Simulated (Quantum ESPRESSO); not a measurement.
Output of a Quantum ESPRESSO run (abridged):

```
     G-vector sticks info
     --------------------
     sticks:   dense  smooth     PW     G-vecs:    dense   smooth      PW
     Sum        1639     823    253                43655    15473    2685

     bravais-lattice index     =            2
     lattice parameter (alat)  =      12.1679  a.u.
     unit-cell volume          =     450.3933 (a.u.)^3
     number of atoms/cell      =            3
     number of atomic types    =            2
     number of electrons       =        44.00
     number of Kohn-Sham states=           26
     kinetic-energy cutoff     =      40.0000  Ry
     charge density cutoff     =     320.0000  Ry
     scf convergence threshold =      1.0E-11
     mixing beta               =       0.7000
     number of iterations used =            8  plain     mixing
     Exchange-correlation= SLA  PW   PSX  PSC
                           (   1   4  10   8   0   0   0)

     crystal axes: (cart. coord. in units of alat)
               a(1) = (  -0.500000   0.000000   0.500000 )
               a(2) = (   0.000000   0.500000   0.500000 )
               a(3) = (  -0.500000   0.500000   0.000000 )

     reciprocal axes: (cart. coord. in units 2 pi/alat)
               b(1) = ( -1.000000 -1.000000  1.000000 )
               b(2) = (  1.000000  1.000000  1.000000 )
               b(3) = ( -1.000000  1.000000 -1.000000 )

     ./sn_pbesol_v1.4.uspp.F.UPF
     Pseudo is Ultrasoft + core correction, Zval = 14.0
     Using radial grid of  891 points,  6 beta functions with:
     Q(r) pseudized with  8 coefficients,  rinner =    1.350   1.350   1.350
                                                       1.350   1.350

     ./pt_pbesol_v1.4.uspp.F.UPF
     Pseudo is Ultrasoft + core correction, Zval = 16.0
     Using radial grid of  985 points,  6 beta functions with:
     Q(r) pseudized with  8 coefficients,  rinner =    1.300   1.300   1.300
                                                       1.300   1.300

     atomic species   valence    mass     pseudopotential
     Sn               14.00   118.71000     Sn( 1.00)
     Pt               16.00   195.08400     Pt( 1.00)

     48 Sym. Ops., with inversion, found

     point group O_h (m-3m)
     there are 10 classes
   Cartesian axes

     site n.     atom                  positions (alat units)
         1        Sn     tau(   1) = (  -0.2500000   0.2500000   0.2500000  )
         2        Sn     tau(   2) = (  -0.7500000   0.7500000   0.7500000  )
         3        Pt     tau(   3) = (   0.0000000   0.0000000   0.0000000  )

   Crystallographic axes

     site n.     atom                  positions (cryst. coord.)
         1        Sn     tau(   1) = (  0.2500000  0.2500000  0.2500000  )
         2        Sn     tau(   2) = (  0.7500000  0.7500000  0.7500000  )
         3        Pt     tau(   3) = (  0.0000000  0.0000000  0.0000000  )

     number of k points=    28  Fermi-Dirac smearing, width (Ry)=  0.0037
                       cart. coord. in units 2pi/alat
        k(    1) = (  -0.0833333   0.0833333   0.0833333), wk =   0.0185185
        k(    2) = (  -0.2500000   0.2500000  -0.0833333), wk =   0.0555556
        k(    3) = (  -0.4166667   0.4166667  -0.2500000), wk =   0.0555556
   [... 25 lines left out ...]

     Dense  grid:    43655 G-vectors     FFT dimensions: (  50,  50,  50)

     Smooth grid:    15473 G-vectors     FFT dimensions: (  36,  36,  36)

     Initial potential from superposition of free atoms

     starting charge      41.4999, renormalised to      44.0000

     negative rho (up, down):  1.941E-01 0.000E+00

     Self-consistent Calculation

     iteration #  1     ecut=    40.00 Ry     beta= 0.70
     Davidson diagonalization with overlap

---- Real-time Memory Report at c_bands before calling an iterative solver
           182 MiB given to the printing process from OS
            55 MiB allocation reported by mallinfo(arena+hblkhd)
------------------
     ethr =  1.00E-02,  avg # of iterations =  3.4

     negative rho (up, down):  1.607E-01 0.000E+00

     total energy              =    -525.16598994 Ry
     estimated scf accuracy    <       6.16882065 Ry

     iteration #  2     ecut=    40.00 Ry     beta= 0.70
     Davidson diagonalization with overlap

---- Real-time Memory Report at c_bands before calling an iterative solver
           217 MiB given to the printing process from OS
            73 MiB allocation reported by mallinfo(arena+hblkhd)
------------------
     ethr =  1.00E-02,  avg # of iterations =  3.0

     negative rho (up, down):  1.723E-01 0.000E+00

     total energy              =    -527.38889847 Ry
     estimated scf accuracy    <       8.60569679 Ry

     iteration #  3     ecut=    40.00 Ry     beta= 0.70
     Davidson diagonalization with overlap

---- Real-time Memory Report at c_bands before calling an iterative solver
           217 MiB given to the printing process from OS
            73 MiB allocation reported by mallinfo(arena+hblkhd)
------------------
     ethr =  1.00E-02,  avg # of iterations =  2.0

     negative rho (up, down):  1.732E-01 0.000E+00

     total energy              =    -528.33626176 Ry
     estimated scf accuracy    <       0.36200071 Ry

   [... 10 blocks of this kind left out ...]

     iteration # 14     ecut=    40.00 Ry     beta= 0.70
     Davidson diagonalization with overlap

---- Real-time Memory Report at c_bands before calling an iterative solver
           219 MiB given to the printing process from OS
            77 MiB allocation reported by mallinfo(arena+hblkhd)
------------------
     ethr =  1.31E-11,  avg # of iterations =  1.0

     negative rho (up, down):  1.739E-01 0.000E+00

     total energy              =    -528.47241923 Ry
     estimated scf accuracy    <          4.4E-09 Ry

     iteration # 15     ecut=    40.00 Ry     beta= 0.70
     Davidson diagonalization with overlap

---- Real-time Memory Report at c_bands before calling an iterative solver
           219 MiB given to the printing process from OS
            77 MiB allocation reported by mallinfo(arena+hblkhd)
------------------
     ethr =  9.93E-12,  avg # of iterations =  2.0

     negative rho (up, down):  1.739E-01 0.000E+00

     End of self-consistent calculation

          k =-0.0833 0.0833 0.0833 (  1919 PWs)   bands (ev):

   -39.1023 -39.1023 -39.1023  -7.6742  -7.6742  -7.5769  -7.5752  -7.5752
    -7.4377  -7.4377  -7.4369  -7.3260  -7.3260   2.4559   8.6080   8.9143
     8.9143  10.5332  10.5332  11.5072  15.2817  16.0582  16.0582  17.1846
    17.1846  17.2156

     occupation numbers
     1.0000   1.0000   1.0000   1.0000   1.0000   1.0000   1.0000   1.0000
     1.0000   1.0000   1.0000   1.0000   1.0000   1.0000   1.0000   1.0000
     1.0000   1.0000   1.0000   1.0000   0.0000   0.0000   0.0000   0.0000
     0.0000   0.0000

          k =-0.2500 0.2500-0.0833 (  1928 PWs)   bands (ev):

   -39.1025 -39.1024 -39.1023  -7.6569  -7.6302  -7.5740  -7.5653  -7.5565
    -7.4549  -7.4467  -7.4427  -7.3731  -7.3429   2.8884   7.7460   9.0145
     9.1214  10.3890  10.5274  12.1433  13.2655  14.6872  15.5602  16.4396
    16.8194  18.0650

     occupation numbers
     1.0000   1.0000   1.0000   1.0000   1.0000   1.0000   1.0000   1.0000
     1.0000   1.0000   1.0000   1.0000   1.0000   1.0000   1.0000   1.0000
     1.0000   1.0000   1.0000   1.0000   1.0000   0.0001   0.0000   0.0000
     0.0000   0.0000

   [... 26 blocks of this kind left out ...]

     the Fermi energy is    14.2413 ev

!    total energy              =    -528.47241923 Ry
     estimated scf accuracy    <          2.8E-12 Ry
     smearing contrib. (-TS)   =      -0.00097799 Ry
     internal energy E=F+TS    =    -528.47144124 Ry

     The total energy is F=E-TS. E is the sum of the following terms:
     one-electron contribution =    -162.19011875 Ry
     hartree contribution      =     114.01925601 Ry
     xc contribution           =    -141.97721898 Ry
     ewald contribution        =    -338.32335953 Ry

     convergence has been achieved in  15 iterations

     negative rho (up, down):  1.739E-01 0.000E+00

     Forces acting on atoms (cartesian axes, Ry/au):

     atom    1 type  1   force =     0.00000000    0.00000000    0.00000000
   [... zero for the other atoms too ...]

     Total force =     0.000000     Total SCF correction =     0.000000

     negative rho (up, down):  1.739E-01 0.000E+00
          total   stress  (Ry/bohr**3)                   (kbar)     P=        0.83
   0.00000563   0.00000000   0.00000000            0.83        0.00        0.00
   0.00000000   0.00000563  -0.00000000            0.00        0.83       -0.00
   0.00000000  -0.00000000   0.00000563            0.00       -0.00        0.83

   JOB DONE.
```

Task: Reconstruct the input of this run.

Result: Other spellings and defaults could give the same log, and not every line can be read from it. The input that was run (DFT, PBEsol, plane waves, GBRV 1.5 ultrasoft (PBESOL) pseudopotentials):

```fortran
&CONTROL
    calculation = 'scf'
    prefix = 'scf'
    outdir = './out'
    pseudo_dir = './'
    verbosity = 'high'
    tprnfor = .true.
    tstress = .true.
/
&SYSTEM
    ibrav = 2
    celldm(1) = 12.1679465165
    nat = 3
    ntyp = 2
    ecutwfc = 40
    ecutrho = 320
    occupations = 'smearing'
    smearing = 'fermi-dirac'
    degauss = 0.0036749
/
&ELECTRONS
    conv_thr = 1.0e-11
/
ATOMIC_SPECIES
Sn   118.7100  sn_pbesol_v1.4.uspp.F.UPF
Pt   195.0840  pt_pbesol_v1.4.uspp.F.UPF
ATOMIC_POSITIONS {crystal}
Sn    0.2500000000    0.2500000000    0.2500000000
Sn    0.7500000000    0.7500000000    0.7500000000
Pt    0.0000000000    0.0000000000    0.0000000000
K_POINTS {automatic}
6 6 6  1 1 1
```

The starting cell comes from a database of published, mostly measured structures (it also holds non-ambient and calculated ones), without a prior relaxation at this level. Spin polarisation is off.
